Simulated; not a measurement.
# (AlN)3/(GaN)7 zinc blende (001) superlattice on SiC (AlN and GaN held in this type, which need not be the stable form)

A (001) superlattice of 3 double layers of AlN and 7 of GaN (both in the zinc blende type), in-plane lattice that of SiC; the cell holds Al3N10Ga7 (AlN and GaN held in this type, which need not be the stable form).

The numbers are results of PBE (plane waves to 420 eV, PAW), not measurements. Scalar-relativistic, without spin–orbit coupling; PBE gaps are too small against experiment. Its k-point mesh 8×8×1, Fermi–Dirac width 0.01 eV.

```
Quantity                                                                                Value
----------------------------------------------------------------------  ---------------------
period                                                                                23.14 Å
in-plane lattice vector                                                               3.097 Å
strain of bulk AlN held on this lattice, in plane and along the normal  -0.53 %, then +0.54 %
strain of bulk GaN held on this lattice, in plane and along the normal  -3.71 %, then +3.67 %
PBE gap of the superlattice over the mesh and listed points off it                    1.99 eV
```

```xyz
20
Lattice="3.0971 0.0000 0.0000 0.0000 3.0971 0.0000 0.0000 0.0000 23.1367" Properties=species:S:1:pos:R:3 pbc="T T T"
Al     0.0000     0.0000     0.0118
N      1.5485     0.0000     1.1170
Al     1.5485     1.5485     2.2237
N      0.0000     1.5485     3.3305
Al     0.0000     0.0000     4.4357
N      1.5485     0.0000     5.5289
Ga     1.5485     1.5485     6.7189
N      0.0000     1.5485     7.8987
Ga     0.0000     0.0000     9.0770
N      1.5485     0.0000    10.2557
Ga     1.5485     1.5485    11.4345
N      0.0000     1.5485    12.6133
Ga     0.0000     0.0000    13.7921
N      1.5485     0.0000    14.9709
Ga     1.5485     1.5485    16.1497
N      0.0000     1.5485    17.3285
Ga     0.0000     0.0000    18.5072
N      1.5485     0.0000    19.6856
Ga     1.5485     1.5485    20.8654
N      0.0000     1.5485    22.0554
```
